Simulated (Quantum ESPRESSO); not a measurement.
Quantum ESPRESSO run on LaMnAlNi3 (P-6m2, 6 atoms in the cell): self-consistent single point

Method: PBEsol, SSSP 1.1.2 efficiency (PBE) pseudopotentials (plane waves; Quantum ESPRESSO).

The input file:

```fortran
&CONTROL
  calculation = 'scf',
  prefix = 'pwscf',
  outdir = './work',
  pseudo_dir = './',
  tprnfor = .true.,
  tstress = .true.,
/
&SYSTEM
  ibrav = 4,
  celldm(1) = 9.893528430,
  celldm(3) = 0.75011033754,
  nat = 6,
  ntyp = 4,
  ecutwfc = 50,
  ecutrho = 400,
  occupations = 'smearing',
  smearing = 'fd',
  degauss = 0.0073499,
  nspin = 2,
  starting_magnetization(2) = 0.267,
  input_dft = 'pbesol',
/
&ELECTRONS
  conv_thr = 1.0e-11,
  mixing_beta = 0.3,
/
ATOMIC_SPECIES
La   138.9055  La.GGA-PBE-paw-v1.0.UPF
Mn    54.9380  mn_pbe_v1.5.uspp.F.UPF
Al    26.9815  Al.pbe-n-kjpaw_psl.1.0.0.UPF
Ni    58.6934  ni_pbe_v1.4.uspp.F.UPF
ATOMIC_POSITIONS {alat}
La    0.000000000    0.000000000    0.000000000
Mn    0.500000000    0.288675135    0.000000000
Al    0.000000000    0.577350269    0.000000000
Ni    0.500000000    0.000883346    0.375055169
Ni    0.250765000    0.432571029    0.375055169
Ni    0.749235000    0.432571029    0.375055169
K_POINTS {automatic}
5 5 5  0 0 0
```

The program printed (abridged):

```
     file Al.pbe-n-kjpaw_psl.1.0.0.UPF: wavefunction(s)  3S 3P renormalized
     G-vector sticks info
     --------------------
     sticks:   dense  smooth     PW     G-vecs:    dense   smooth      PW
     Sum        2713    1345    379                84995    29901    4619

     bravais-lattice index     =            4
     lattice parameter (alat)  =       9.8935  a.u.
     unit-cell volume          =     629.0851 (a.u.)^3
     number of atoms/cell      =            6
     number of atomic types    =            4
     number of electrons       =        83.00
     number of Kohn-Sham states=           50
     kinetic-energy cutoff     =      50.0000  Ry
     charge density cutoff     =     400.0000  Ry
     scf convergence threshold =      1.0E-11
     mixing beta               =       0.3000
     number of iterations used =            8  plain     mixing
     Exchange-correlation= PBESOL
                           (   1   4  10   8   0   0   0)

     crystal axes: (cart. coord. in units of alat)
               a(1) = (   1.000000   0.000000   0.000000 )
               a(2) = (  -0.500000   0.866025   0.000000 )
               a(3) = (   0.000000   0.000000   0.750110 )

     reciprocal axes: (cart. coord. in units 2 pi/alat)
               b(1) = (  1.000000  0.577350 -0.000000 )
               b(2) = (  0.000000  1.154701  0.000000 )
               b(3) = (  0.000000 -0.000000  1.333137 )

     ./La.GGA-PBE-paw-v1.0.UPF
     Pseudo is Projector augmented-wave + core cor, Zval = 11.0
     Shape of augmentation charge: BESSEL
     Using radial grid of 1101 points,  8 beta functions with:
     Q(r) pseudized with 0 coefficients

     ./mn_pbe_v1.5.uspp.F.UPF
     Pseudo is Ultrasoft + core correction, Zval = 15.0
     Using radial grid of  859 points,  6 beta functions with:
     Q(r) pseudized with  8 coefficients,  rinner =    0.950   0.950   0.950
   [... lines left out ...]
     Ni              0.000

     12 Sym. Ops. (no inversion) found

   Cartesian axes

     site n.     atom                  positions (alat units)
         1        La     tau(   1) = (   0.0000000   0.0000000   0.0000000  )
         2        Mn     tau(   2) = (   0.5000000   0.2886751   0.0000000  )
         3        Al     tau(   3) = (   0.0000000   0.5773503   0.0000000  )
         4        Ni     tau(   4) = (   0.5000000   0.0008833   0.3750552  )
         5        Ni     tau(   5) = (   0.2507650   0.4325710   0.3750552  )
         6        Ni     tau(   6) = (   0.7492350   0.4325710   0.3750552  )

     number of k points=    15  Fermi-Dirac smearing, width (Ry)=  0.0073
                       cart. coord. in units 2pi/alat
        k(    1) = (   0.0000000   0.0000000   0.0000000), wk =   0.0080000
        k(    2) = (   0.0000000   0.0000000   0.2666274), wk =   0.0160000
        k(    3) = (   0.0000000   0.0000000   0.5332549), wk =   0.0160000
   [... 12 lines left out ...]

     Dense  grid:    84995 G-vectors     FFT dimensions: (  64,  64,  48)

     Smooth grid:    29901 G-vectors     FFT dimensions: (  45,  45,  36)

     Initial potential from superposition of free atoms

     starting charge      76.4891, renormalised to      83.0000
     Self-consistent Calculation

     iteration #  1     ecut=    50.00 Ry     beta= 0.30
     Davidson diagonalization with overlap
     ethr =  1.00E-02,  avg # of iterations =  5.0

     total energy              =   -1624.84816294 Ry
     estimated scf accuracy    <     261.87496797 Ry

     total magnetization       =     1.10 Bohr mag/cell
     absolute magnetization    =     1.41 Bohr mag/cell

     iteration #  2     ecut=    50.00 Ry     beta= 0.30
     Davidson diagonalization with overlap
     ethr =  1.00E-02,  avg # of iterations =  7.4

     total energy              =   -1736.57311108 Ry
     estimated scf accuracy    <     142.90767099 Ry

     total magnetization       =     0.33 Bohr mag/cell
     absolute magnetization    =     0.57 Bohr mag/cell

     iteration #  3     ecut=    50.00 Ry     beta= 0.30
     Davidson diagonalization with overlap
     ethr =  1.00E-02,  avg # of iterations =  4.2

     total energy              =   -1739.56054326 Ry
     estimated scf accuracy    <      57.32803021 Ry

     total magnetization       =     1.11 Bohr mag/cell
     absolute magnetization    =     1.26 Bohr mag/cell

   [... 27 blocks of this kind left out ...]

     iteration # 31     ecut=    50.00 Ry     beta= 0.30
     Davidson diagonalization with overlap
     ethr =  1.00E-13,  avg # of iterations =  4.4

     total energy              =   -1730.12317773 Ry
     estimated scf accuracy    <          1.1E-11 Ry

     total magnetization       =     3.62 Bohr mag/cell
     absolute magnetization    =     4.36 Bohr mag/cell

     iteration # 32     ecut=    50.00 Ry     beta= 0.30
     Davidson diagonalization with overlap
     ethr =  1.00E-13,  avg # of iterations =  1.6

     Magnetic moment per site  (integrated on atomic sphere of radius R)
     atom   1 (R=0.238)  charge=  8.1654  magn= -0.0398
     atom   2 (R=0.195)  charge= 13.2149  magn=  3.0304
     atom   3 (R=0.195)  charge=  1.2262  magn= -0.0350
     atom   4 (R=0.195)  charge= 16.6541  magn=  0.2284
     atom   5 (R=0.195)  charge= 16.6541  magn=  0.2284
     atom   6 (R=0.195)  charge= 16.6541  magn=  0.2284
     End of self-consistent calculation

 ------ SPIN UP ------------

          k = 0.0000 0.0000 0.0000 (  3737 PWs)   bands (ev):

   -89.0890 -89.0806 -89.0806 -66.4953 -49.5928 -49.5824 -49.5729 -49.5729
   -49.5198 -49.5198 -49.3691 -49.3691 -49.3416 -35.2991 -35.2991 -35.1871
   -17.9484  -1.8819  -1.8819  -1.4277   5.8742   9.8123   9.9700   9.9700
    10.9225  10.9225  10.9412  11.0345  11.2670  11.2670  11.5439  12.4237
    12.4237  12.6149  12.6149  12.8595  13.0097  13.0097  13.3167  13.3167
    13.3962  13.6786  14.5637  14.5637  14.8912  15.3605  15.8580  15.8580
    16.9033  16.9041

          k = 0.0000 0.0000 0.2666 (  3749 PWs)   bands (ev):

   -89.0890 -89.0806 -89.0806 -66.4953 -49.5930 -49.5823 -49.5730 -49.5730
   -49.5198 -49.5198 -49.3691 -49.3691 -49.3416 -35.2989 -35.2989 -35.1877
   -17.9345  -1.8621  -1.8621  -1.6364   6.3101   9.6285  10.1328  10.1328
    10.7714  11.1730  11.1730  11.3025  11.3025  11.3404  12.0390  12.1880
    12.1880  12.7758  12.7758  12.8275  12.9571  12.9571  13.1216  13.1337
    13.1337  13.5609  13.6789  14.3735  14.3735  15.0635  15.0635  16.1971
    16.8537  16.8594

   [... 13 blocks of this kind left out ...]

 ------ SPIN DOWN ----------

          k = 0.0000 0.0000 0.0000 (  3737 PWs)   bands (ev):

   -88.7562 -88.7477 -88.7477 -63.0169 -49.2576 -49.2486 -49.2389 -49.2389
   -49.1849 -49.1849 -49.0781 -49.0781 -49.0517 -31.8798 -31.8633 -31.8633
   -17.9732  -1.9080  -1.9080  -1.4639   5.9213  10.1472  10.1472  10.4067
    11.1148  11.1205  11.5950  11.5950  11.7678  11.7678  12.0360  12.9273
    12.9273  13.1363  13.1798  13.1798  13.9927  14.5754  14.5754  14.9057
    14.9057  14.9191  14.9607  15.0517  15.0517  15.9901  16.0448  16.0448
    16.9958  16.9996

          k = 0.0000 0.0000 0.2666 (  3749 PWs)   bands (ev):

   -88.7562 -88.7477 -88.7477 -63.0170 -49.2578 -49.2485 -49.2391 -49.2391
   -49.1849 -49.1849 -49.0781 -49.0781 -49.0517 -31.8807 -31.8631 -31.8631
   -17.9592  -1.8877  -1.8877  -1.6736   6.3565  10.0422  10.4150  10.4150
    11.0514  11.4430  11.7100  11.7100  11.8324  11.8324  12.6236  12.9328
   [... lines left out ...]
     the Fermi energy is    14.1338 ev
!    total energy              =   -1730.12317773 Ry
   [... lines left out ...]

     The total energy is F=E-TS. E is the sum of the following terms:
     one-electron contribution =    -959.02853307 Ry
     hartree contribution      =     522.52013157 Ry
     xc contribution           =    -143.09146891 Ry
     ewald contribution        =    -725.06153171 Ry
     one-center paw contrib.   =    -425.45263015 Ry

     total magnetization       =     3.62 Bohr mag/cell
     absolute magnetization    =     4.36 Bohr mag/cell

     convergence has been achieved in  32 iterations

     Forces acting on atoms (cartesian axes, Ry/au):

     atom    1 type  1   force =     0.00000000    0.00000000    0.00000000
     atom    2 type  2   force =     0.00000000   -0.00000000    0.00000000
     atom    3 type  3   force =     0.00000000   -0.00000000    0.00000000
     atom    4 type  4   force =    -0.00000000    0.00367234   -0.00000000
     atom    5 type  4   force =     0.00318034   -0.00183617    0.00000000
     atom    6 type  4   force =    -0.00318034   -0.00183617    0.00000000

     Total force =     0.006361     Total SCF correction =     0.000002

          total   stress  (Ry/bohr**3)                   (kbar)     P=      -43.23
  -0.00024690   0.00000000  -0.00000000          -36.32        0.00       -0.00
   0.00000000  -0.00024690   0.00000000            0.00      -36.32        0.00
  -0.00000000   0.00000000  -0.00038788           -0.00        0.00      -57.06

   JOB DONE.
```

The run converged in 32 iterations.

The starting cell comes from a database of computed structures (which also holds hypothetical and non-ambient phases and stackings), without a prior relaxation at this level. With one Mn atom in the cell, the Mn moments can only be parallel from cell to cell. The Ni atoms started without moments and end with about 0.23 Bohr magnetons each, parallel to Mn; no other magnetic order was tried. With a pressure of about -4 GPa the cell is away from its equilibrium volume at this level.

Cost on one core of a shared machine: roughly 6 min.
